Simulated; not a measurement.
# GaAs: energy against volume

GaAs (zinc blende, F-43m, 22.653 Å³/atom at rest, cube axes along x, y and z) under an equal strain ε along all three axes. PBEsol in a plane-wave DFT program (PAW, default set), 420 eV, 10×10×10 Γ-centred mesh, Fermi-Dirac smearing 0.05 eV; ions are relaxed within the symmetry of each cell.

Here V stands for volume and E for E less E0.

```csv
volume (Å³/atom),E less E0 (meV/atom),pressure (GPa)
21.320,19.02,4.84
21.648,10.51,3.50
21.980,4.59,2.25
22.315,1.13,1.08
22.653,0.00,0.00
22.994,1.09,-0.99
23.339,4.26,-1.92
23.687,9.38,-2.76
24.039,16.33,-3.54
24.753,?,?
```

Fit E of the 9 rows that show it with the third-order Birch-Murnaghan form, a cubic in V^(-2/3). With u = V^(-2/3) - 0.125, the rows have u = 0.005059, 0.003742, 0.002443, 0.001164, -0.000094, -0.001332, -0.002554, -0.003756, -0.004943. Least squares gives E = 0.021 + 129.5·u + 705390·u² + 2289915·u³. Residuals (row less fit): -0.006, 0.007, 0.009, -0.001, -0.015, -0.005, 0.007, 0.015, -0.009; standard error 0.013 (degrees of freedom: 5). Its minimum lies at u = -0.000092, so V0 = (0.124908)^(-3/2) = 22.65. There d²E/du² = 1410000 and d³E/du³ = 1.374e7, so B0 = (4/9) × 22.65^(-7/3) × 1410000 × 0.160218 = 69.1 GPa (the last factor turns the table's units into GPa).

Question: Estimate the missing E (V = 24.753); what did the run itself give?

Answer: u = -0.007263, so E = 0.021 + 129.5 × (-0.007263) + 705390 × (-0.007263)² + 2289915 × (-0.007263)³ = 35.413 meV/atom. The calculation gives 35.34 meV/atom, 0.073 meV/atom below the prediction (0.2 % of the range of E in the table). The row lies outside the fitted rows, so this is an extrapolation. From the scatter of the fitted rows alone, a prediction at this place has a standard error of 0.051 meV/atom, so the miss is 1.4 times that.

This level leaves no gap over 0.05 eV at strains ε of 2 % and 3 % (the last two volumes), where the mesh may be coarse. Other structures, which can take over under pressure, weren't tried. Rows are the converged runs of the series near zero and its far end; series whose fitted rows scatter by over a few per cent of the range, as at a crossing or softening among them, aren't shown in this form.
